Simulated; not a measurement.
**The (111) surface of silicon (in the relaxation like top atoms buckled by 1.1 Å), B on one of 4 atoms under the surface, no caps (bottom of the slab: built like the top, H on every dangling bond, free)**

Method: PBE (plane waves to 420 eV, PAW).

Slab: 36 atoms, 11.7 Å thick at the start with caps and adatoms (thin: gaps and levels are the slab's own); k 5x5x1, smearing 0.025 eV, dipole-corrected; 8 atoms held, the rest relaxed; held to the start's symmetry, so lower structures may exist; spin-polarised, no spin-orbit, no U. The slab shows no gap on its mesh. The starting moment vanished. In PBE it is, or lies within 0.01 eV a 1x1 cell of, the lowest of the 2 structures of its composition computed so far; subsurface sites and larger cells were not tried.

```yaml
work_function_of_the_top_face: 4.48 eV
energy_released_by_relaxation: 2.28 eV
cost: around 40 core-minutes (rough)
```
